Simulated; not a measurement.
A calculation on GaSe (R3m, No. 160, 4 atoms in the primitive cell, a and c given for the hexagonal cell; start mp-11342; a measured phase of this formula has another space group) returned lattice constant a 3.715 Å, lattice parameter c 23.465 Å, equilibrium volume per atom 23.37 Å³/atom.

Which level of theory produced these numbers?
(A) HSE06
(B) LDA
(C) PBE
(D) PBEsol

B, LDA

The others give: PBEsol 3.747 Å, 24.519 Å, 24.85 Å³/atom; HSE06 3.778 Å, 26.590 Å, 27.40 Å³/atom; PBE 3.815 Å, 27.264 Å, 28.64 Å³/atom.

Unless a cell is named, each level is at its own relaxed cell (HSE06 27.40, LDA 23.37, PBE 28.64, PBEsol 24.85 Å³/atom).

Caveats: GaSe is layered, and no level here has a dispersion correction. PBE and HSE06 lack the van der Waals attraction between layers, so their c is too long, while LDA binds the layers without describing that attraction. The relaxation could not lower the start's symmetry, so the cell can be a saddle point above a distorted one (PBEsol, HSE06, PBE, LDA). The program's density-functional and Hartree–Fock values are scalar-relativistic unless marked +SOC, with PAW data made under PBE.

A start named mp-… is a Materials Project structure, which need not be a measured phase.
